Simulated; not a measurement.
Where the default PAW files enter, the runs use the earlier of the program's two default sets.

Here is the system:

```yaml
crystal:
  lattice:
    - [3.07569, 0.00000, 0.00000]
    - [0.00000, 10.07065, 0.00000]
    - [1.53784, 0.00000, 2.66363]
  atoms:
    - { symbol: Si, position: [0.66667, 0.06216, 0.66667] }
    - { symbol: Si, position: [0.33333, 0.56216, 0.33333] }
    - { symbol: Si, position: [0.00000, 0.31211, 0.00000] }
    - { symbol: Si, position: [0.00000, 0.81211, 0.00000] }
    - { symbol: C, position: [0.66667, 0.25020, 0.66667] }
    - { symbol: C, position: [0.33333, 0.75020, 0.33333] }
    - { symbol: C, position: [0.00000, 0.49954, 0.00000] }
    - { symbol: C, position: [0.00000, 0.99954, 0.00000] }
```

Space group of this cell: P6_3mc. The cell is taken as given.

All values below come from r2SCAN (plane waves, PAW).

The current runs along the normal of the first two printed vectors; no spin-orbit coupling. Scaled by the factor s: the length along the current (ions clamped). Meshes 12×4×12 and 10×4 across the current in all rows.

| s | mean pressure (GPa) | slowest mid-gap decay constant κ (1/Å) |
|---|---|---|
| 0.97 | 8.1 | ? |
| 1.00 | 0.5 | 0.241 |
| 1.03 | -5.8 | 0.225 |

Q: Take the slope of the slowest mid-gap decay constant κ against ln s from the two given rows, extrapolate to s = 0.97, and say what the run there gives.

A: Slope = (0.225 − 0.241) / ln 1.03 = -0.541 1/Å. The line gives 0.241 + (-0.541) × ln 0.97 = 0.257 1/Å. The run gives 0.254 1/Å, 0.003 1/Å under the line, 21 % of the predicted step.
